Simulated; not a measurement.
## Al2Pt, thickness series

Take Al$_{2}$Pt (space group Fm-3m, No. 225) as the base.

```
Al2Pt
1.0
    0.00000     2.97308     2.97308
    2.97308     0.00000     2.97308
    2.97308     2.97308     0.00000
Al Pt
2 1
Cartesian
  1.48654   1.48654   1.48654
  4.45961   4.45961   4.45961
  0.00000   0.00000   0.00000
```

Cartesian axes are those of the cell as printed.

Free-standing slabs (3 atom(s) a layer) normal to [111] with 15 Å of vacuum; in-plane cell held at bulk.

The values are results of PBE (PAW, scalar-relativistic without spin-orbit coupling), not measurements.

| case | thickness between the outermost nuclei | change of the spacing d12 from its bulk value of 0.858 Å | shortest interatomic distance |
|---|---|---|---|
| base | – | – | 2.575 Å |
| 1 layer | 1.16 Å | -32.4 % | 2.496 Å |
| 2 layers | 4.57 Å | -28.0 % | 2.505 Å |
| 3 layers | 8.02 Å | -27.7 % | 2.506 Å |
| 4 layers | 11.41 Å | -31.0 % | 2.499 Å |
| 5 layers | 14.83 Å | -29.7 % | 2.501 Å |
| 6 layers | 18.37 Å | -26.8 % | 2.507 Å |

No phonon test of stability was made. All final runs are without spin polarisation.
